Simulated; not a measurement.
A structure of GaS on SnS2 (SnS2 octahedral (1T); with S of the lower layer towards S of the upper; layers strained to one cell) off equilibrium:

```yaml
crystal:
  lattice:
    - [3.66429, 0.00000, 0.00000]
    - [-1.83214, 3.17337, 0.00000]
    - [0.00000, 0.00000, 28.70000]
  atoms:
    - { symbol: S, position: [0.66667, 0.33333, 0.31359] }
    - { symbol: Sn, position: [0.00000, 0.00000, 0.36516] }
    - { symbol: S, position: [0.33333, 0.66667, 0.41672] }
    - { symbol: S, position: [0.66667, 0.33333, 0.52474] }
    - { symbol: Ga, position: [0.33333, 0.66667, 0.56272] }
    - { symbol: Ga, position: [0.33333, 0.66667, 0.64843] }
    - { symbol: S, position: [0.66667, 0.33333, 0.68641] }
```

Method: PBE (plane waves to 420 eV, PAW). Spin–orbit coupling is left out. Its k-point mesh 9×9×1, Fermi–Dirac width 0.01 eV. A dipole correction is on.

Question: What forces act on the atoms (eV/Å, in the order given)?

Answer: 
| atom | Fx | Fy | Fz |
|---|---|---|---|
| S1 | 0.000 | 0.000 | -0.119 |
| Sn2 | 0.000 | 0.000 | -0.029 |
| S3 | 0.000 | 0.000 | 0.027 |
| S4 | 0.000 | 0.000 | 0.282 |
| Ga5 | 0.000 | 0.000 | -0.237 |
| Ga6 | 0.000 | 0.000 | 0.260 |
| S7 | 0.000 | 0.000 | -0.184 |
